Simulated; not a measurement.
Start from WC (space group P-6m2, No. 187; a = 2.8985 Å, c = 2.8277 Å).

The other end (x = 1) is WGe (space group P-6m2, No. 187; a hypothetical phase, not in the database extracts checked): 15.61 Å³/atom, gap zero; this end may not be an ambient phase.

All numbers come from PBEsol (PAW; 420 eV plane waves; spin-orbit coupling left out).

Ge replaces a fraction x of C; each row is one arrangement (x, atoms in the cell, starting space group or random), fully relaxed.

One change was made to it. Results:

The mixing energy is +0.39 eV/atom (to 0.01 eV only: unlike meshes or grids) (against an end that may be hypothetical); the band gap remains zero.

Question: Name the change that was made.
(A) x(Ge) = 0.5, 8 atoms, Cmc2_1
(B) x(Ge) = 0.5, 8 atoms, Pmc2_1
(C) x(Ge) = 0.333, 6 atoms, R32

Answer: A, x(Ge) = 0.5, 8 atoms, Cmc2_1. For comparison, the mixing energy in the other runs: x(Ge) = 0.5, 8 atoms, Pmc2_1 gives +0.20 eV/atom; x(Ge) = 0.333, 6 atoms, R32 gives +0.48 eV/atom. The Cmc2_1 cell changed strongly on relaxing: it ended in Cmcm, with axes of 7.52, 5.52 and 5.25 Å after 6.11, 6.26 and 5.42 Å at the start. Its mixing energy is thus that of a reconstructed structure, not of Ge and C sharing sites in a nearly unchanged WC lattice.

Each cell is one ordered arrangement of few atoms, which overstates ordering effects compared with a random alloy. Stability against distortions was not tested. The final runs are not spin-polarised.
